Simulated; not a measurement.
**Hypothetical rutile SnS2 under a change: Se on a S site**

Start from a 12-atom supercell of SnS$_{2}$ in the rutile structure (space group P4_2/mnm, No. 136; a = 6.0706 Å, c = 3.7875 Å; a hypothetical phase, not in the database extracts checked) at its relaxed geometry.

Perturbation: a neutral Se on a S site, atoms relaxed at fixed cell, starting from a slightly rattled geometry.

All numbers come from Kohn–Sham DFT with the PBEsol functional, run with PAW and 420 eV plane waves, without spin-orbit coupling, earlier PAW set. k-mesh 4×4×4 (Γ-centred); smearing 0.05 eV (Fermi–Dirac).

```json
{
  "pressure": "-0.75 GPa (base -0.06 GPa)"
}
```

Final structure:

```yaml
crystal:
  lattice:
    - [6.07061, 0.00000, -3.78746]
    - [0.00000, 6.07061, -3.78746]
    - [0.00000, 6.07061, 3.78746]
  atoms:
    - { symbol: Sn, position: [0.99350, 0.01092, 0.00380] }
    - { symbol: Sn, position: [0.02080, 0.50526, 0.52544] }
    - { symbol: Sn, position: [0.47472, 0.77404, 0.75311] }
    - { symbol: Sn, position: [0.47472, 0.27901, 0.24814] }
    - { symbol: Se, position: [0.38639, 0.92202, 0.30779] }
    - { symbol: S, position: [0.37551, 0.43874, 0.81364] }
    - { symbol: S, position: [0.84646, 0.44827, 0.79117] }
    - { symbol: S, position: [0.84646, 0.94533, 0.29411] }
    - { symbol: S, position: [0.12189, 0.06912, 0.68581] }
    - { symbol: S, position: [0.12189, 0.56455, 0.19039] }
    - { symbol: S, position: [0.65102, 0.04308, 0.69348] }
    - { symbol: S, position: [0.67075, 0.52222, 0.19235] }
```

Atoms throughout the cell leave their rutile sites, not only those next to Se. The perfect cell was held in rutile symmetry, so the distortion and the pressure change may largely reflect the host leaving that symmetry, and shouldn't be read as a local effect of Se. The cell is small, so the values are those of an ordered compound at a high defect concentration; dilute-limit values will differ. The final runs are not spin-polarised. The defect cell is not spin-polarised.
